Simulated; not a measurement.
Registries of ZrS2 on PtSe2 (PtSe2 octahedral (1T); ZrS2 octahedral (1T); the planes next to the gap being Se below and S above; layers strained to one cell); energies are over the lowest registry tried, which need not be among these:

A. antiparallel, shifted by (1/3,2/3); facing atoms over hollows or bridges
B. antiparallel, shifted by (2/3,1/3); facing atoms over hollows or bridges
C. parallel, shifted by (2/3,1/3); facing S atop Se
D. antiparallel, no shift; facing S atop Se

Methods: PBE+D3(BJ) (plane waves to 420 eV, PAW); PBE (plane waves to 420 eV, PAW); r2SCAN (plane waves to 500 eV, PAW). Geometries and values that name no level are of the first. Scalar-relativistic, without spin–orbit coupling; PBE gaps are too small against experiment. A dipole correction is on.

**Question.** Order them by energy over the lowest registry, lowest first.

**Answer.** B (0.0 meV/Å²), A (1.1 meV/Å²), D (7.8 meV/Å²), C (8.1 meV/Å²)
